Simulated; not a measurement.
Start of a relaxation of GaSe on PtSe2 (PtSe2 octahedral (1T); facing Se atop Se, which symmetry holds and which is mostly a maximum against sliding; layers strained to one cell):

```
CELL_PARAMETERS angstrom
      3.70673     0.00000     0.00000
     -1.85337     3.21013     0.00000
      0.00000     0.00000    28.52000
ATOMIC_POSITIONS crystal
  Se 0.66667 0.33333 0.31557
  Pt 0.00000 0.00000 0.36150
  Se 0.33333 0.66667 0.40743
  Se 0.33333 0.66667 0.51613
  Ga 0.00000 0.00000 0.55715
  Ga 0.00000 0.00000 0.64341
  Se 0.33333 0.66667 0.68443
```

Computed with PBE (plane waves to 420 eV, PAW). Scalar-relativistic, without spin–orbit coupling. Its k-point mesh 9×9×1, Fermi–Dirac width 0.01 eV. A dipole correction is on.

Without a dispersion term the force test is met over a range of spacings. Held fixed: the whole cell; free forces relaxed under 0.012 eV/Å.

Question: What does it relax into, and how much energy is released?

Answer: The energy falls by 0.298 eV, and the end has space group P3m1, which the start had and the run cannot lower; the largest move of an atom within the cell is 0.983 Å (Se1).

```
CELL_PARAMETERS angstrom
      3.70673     0.00000     0.00000
     -1.85337     3.21013     0.00000
      0.00000     0.00000    28.52000
ATOMIC_POSITIONS crystal
  Se 0.66667 0.33333 0.28110
  Pt 0.00000 0.00000 0.32778
  Se 0.33333 0.66667 0.37445
  Se 0.33333 0.66667 0.53959
  Ga 0.00000 0.00000 0.58239
  Ga 0.00000 0.00000 0.66876
  Se 0.33333 0.66667 0.71155
```
